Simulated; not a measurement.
By hand: energy to part HfF4 (C2/c) into free HfF4 molecules, per molecule

Subject: the energy to part HfF4 (C2/c) into free HfF4 molecules, per molecule. Reaction: HfF4 (C2/c) → HfF4 (gas).

HfF4 (C2/c), 30 atoms in the primitive cell, which was run. Conventional cell, twice as large: a = 11.888 Å, b = 10.002 Å, c = 7.763 Å, α = γ = 90.00°, β = 125.86°.

An isolated HfF4 molecule (singlet) in a box of 13 × 13 × 14 Å.

The program with PAW potentials; structures come from PBE relaxations, nuclei static, no net charge. The program runs with its default PAW set. Other levels take these structures. The lattices are those relaxed with PBE, so at other levels the solids can be strained, which adds to the spread. Larger cells are relaxed from a start prepared with the learned potential CHGNet, on a coarser mesh till forces fall under 0.03 eV/Å, which some starts already meet. A dispersion term (D3(BJ), or D4 for r2SCAN) was computed beside these levels and is taken off wherever the name lacks it. Spin-orbit coupling is left out.

Total energies of the cells in eV, at zero smearing width. They compare only within one column; the weights balance every element.

```csv
cell,atoms,weight,r2SCAN,PBE+D3(BJ)
HfF4 (C2/c),30,−1,-113884.79443,-113777.08951
HfF4 (gas),5,+6,-18978.54174,-18961.01126
```

r2SCAN: − (-113884.79443) + 6 × (-18978.54174) = 13.544 eV; dividing by 6 gives 2.26 eV.

PBE+D3(BJ): − (-113777.08951) + 6 × (-18961.01126) = 11.022 eV; dividing by 6 gives 1.84 eV.

What follows from the r2SCAN value: Per mole of the reaction as written, 2.257 eV × 96.485 = 217.8 kJ.
